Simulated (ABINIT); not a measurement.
Worked example: self-consistent single point of GaN (Fm-3m, 2 atoms in the cell) in ABINIT.

Level of theory: PBEsol, spin-orbit coupling, norm-conserving pseudopotentials (PseudoDojo nc-fr-04 PBEsol standard) (plane waves; ABINIT 10.0.3).

```yaml
crystal:
  lattice:
    - [0.00000, 2.13524, 2.13524]
    - [2.13524, 0.00000, 2.13524]
    - [2.13524, 2.13524, 0.00000]
  atoms:
    - { symbol: Ga, position: [0.00000, 0.00000, 0.00000] }
    - { symbol: N, position: [0.50000, 0.50000, 0.50000] }
```

Reference input (self-consistent single point, DFT, PBEsol, plane waves, norm-conserving pseudopotentials (PseudoDojo nc-sr-04 PBEsol standard)): pseudos = [Ga.upf, N.upf]; ecut = 1143 eV; occopt = 3; tsmear = 0.05 eV; ngkpt = 9 9 9; nshiftk = 1; shiftk = 0 0 0; potentials = PseudoDojo nc-sr-04 PBEsol standard; nband = 14; kptopt = 1; nstep = 50; toldfe = 1e-09 Ha. This run's input differs from it in these lines:

```diff
@@ -1,2 +1,2 @@
-# GaN, PseudoDojo nc-sr-04 PBEsol standard
+# GaN, PseudoDojo nc-fr-04 PBEsol standard
 pp_dirpath "./"
@@ -16,5 +16,7 @@
 ecut 1143 eV
+nspinor 2
+nspden 1
 occopt 3
 tsmear 0.05 eV
-nband 14
+nband 30
 kptopt 1
```

Its files differ too (potentials: PseudoDojo nc-sr-04 PBEsol standard → PseudoDojo nc-fr-04 PBEsol standard).

Output, abridged:

```
--- !BeginCycle
solver: {iscf: 7, nstep: 50, nline: 4, wfoptalg: 0, }
tolerances: {toldfe: 1.00E-09, }
...

     iter   Etot(hartree)      deltaE(h)  residm     vres2
 ETOT  1  -86.369629219439    -8.637E+01 5.540E-01 5.978E+02
 ETOT  2  -86.574356235542    -2.047E-01 3.593E-02 5.694E+02
 ETOT  3  -86.684749378916    -1.104E-01 2.949E-02 3.153E+00
 ETOT  4  -86.685080500672    -3.311E-04 5.473E-03 5.057E-01
 ETOT  5  -86.685176419551    -9.592E-05 1.619E-03 4.630E-03
 ETOT  6  -86.685177203122    -7.836E-07 1.880E-03 8.087E-06
 ETOT  7  -86.685177203743    -6.203E-10 2.693E-04 1.389E-06
 ETOT  8  -86.685177203992    -2.489E-10 4.221E-04 6.667E-08
 At SCF step    8, etot is converged :
  for the second time, diff in etot=  2.489E-10 < toldfe=  1.000E-09

 Cartesian components of stress tensor (hartree/bohr^3)
  sigma(1 1)=  2.45278720E-04  sigma(3 2)=  0.00000000E+00
  sigma(2 2)=  2.45278720E-04  sigma(3 1)=  0.00000000E+00
  sigma(3 3)=  2.45278720E-04  sigma(2 1)=  0.00000000E+00

 ----iterations are completed or convergence reached----

 reduced coordinates (array xred) for    2 atoms
       0.000000000000      0.000000000000      0.000000000000
       0.500000000000      0.500000000000      0.500000000000
 cartesian forces (eV/Angstrom) at end:
    1     -0.00000000000000    -0.00000000000000    -0.00000000000000
    2     -0.00000000000000    -0.00000000000000    -0.00000000000000
 frms,max,avg= 0.0000000E+00 0.0000000E+00   0.000E+00  0.000E+00  0.000E+00 e/A
   [... lines left out ...]
 Fermi (or HOMO) energy (hartree) =   0.28626   Average Vxc (hartree)=  -0.48478
   [... lines left out ...]
total_energy        : -8.66851772039915E+01
total_energy_eV     : -2.35882363186993E+03
band_energy         : -2.02251724119073E+00
...

-Cartesian components of stress tensor (GPa)         [Pressure= -7.2163E+00 GPa]
- sigma(1 1)=  7.21634787E+00  sigma(3 2)=  0.00000000E+00
- sigma(2 2)=  7.21634787E+00  sigma(3 1)=  0.00000000E+00
- sigma(3 3)=  7.21634787E+00  sigma(2 1)=  0.00000000E+00

 Calculation completed.
```

The run converged in 8 iterations. Against the reference run the pressure goes from -7.35 to -7.22 GPa and the gap on the mesh moves little (0.589 to 0.592 eV).

The starting cell comes from a database of computed structures (which also holds hypothetical and non-ambient phases and stackings), without a prior relaxation at this level. With a pressure of about -7 GPa the cell is away from its equilibrium volume at this level.

Cost on one core of a shared machine: roughly 3 min.
